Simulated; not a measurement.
The reference is PtTe2 (space group P-3m1, No. 164; a = 4.0090 Å, c = 4.9600 Å; layered; relaxed with 0.1 eV smearing). Axes: x lies along a and z along c of the hexagonal cell.

Structures relaxed with PBEsol-D3(BJ), no spin-orbit coupling.

Base:

Simulated powder pattern, Co Kα, λ = 1.79026 Å (kinematic, ideal powder, no thermal factors, no anomalous dispersion; the 10 strongest lines at most, above 2 %, up to 2θ = 90°):

```tsv
2θ (°)	I/Imax (%)	hkl
20.79	19	(001)
36.69	100	(011)
52.66	42	(102)
53.05	39	(110)
57.59	8.7	(111)
66.23	19	(201)
73.69	9.6	(103)
78.01	14	(022)
89.14	8.7	(113)
89.76	18	(121)
```

After one change:

Simulated powder pattern, Co Kα, λ = 1.79026 Å (kinematic, ideal powder, no thermal factors, no anomalous dispersion; the 10 strongest lines at most, above 2 %, up to 2θ = 90°):

```tsv
2θ (°)	I/Imax (%)
20.92	19
36.64	100
52.76	40
52.80	41
57.37	8.9
65.95	19
74.04	9.6
77.89	14
89.27	18
89.33	8.5
```

**Question.** Name the change that was made.
A. biaxial strain −2.50 %, plane normal [001], relaxed out of plane
B. biaxial strain −1.50 %, plane normal [001], relaxed out of plane
C. biaxial strain +0.50 %, plane normal [001], relaxed out of plane
D. biaxial strain +2.00 %, plane normal [001], relaxed out of plane

**Answer.** C, biaxial strain +0.50 %, plane normal [001], relaxed out of plane. Its volume per atom is 23.10 Å³ against 23.01 Å³, and its space group is P-3m1 (No. 164).

No phonon test of stability was made. The final runs are not spin-polarised.
